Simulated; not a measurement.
## Slip on {110} along 1/2<111> across bcc crystals

The numbers are results of PBE (plane waves to 420 eV, PAW), not measurements.

Tilted periodic cells with one fault, atoms relaxed along the normal alone, height of the stack held, which raises the peaks; stacks of 4 layers (Ba), 8 (W) or 6 (the others); peaks read from 12 points a line.

Spin-orbit coupling is left out.

```json
[
 {"material": "Nb (bcc), cut in the gap of 2.34 Å", "highest fault energy (J/m²)": "0.68"},
 {"material": "Li (bcc), cut in the gap of 2.43 Å", "highest fault energy (J/m²)": "?"},
 {"material": "Ta (bcc), cut in the gap of 2.35 Å", "highest fault energy (J/m²)": "0.73"},
 {"material": "W (bcc), cut in the gap of 2.25 Å", "highest fault energy (J/m²)": "1.80"},
 {"material": "Ba (bcc), cut in the gap of 3.55 Å", "highest fault energy (J/m²)": "?"}
]
```

Question: Some entries are withheld; supply them.

Answer: 
- Li (bcc), cut in the gap of 2.43 Å, highest fault energy (J/m²): 0.074
- Ba (bcc), cut in the gap of 3.55 Å, highest fault energy (J/m²): 0.12
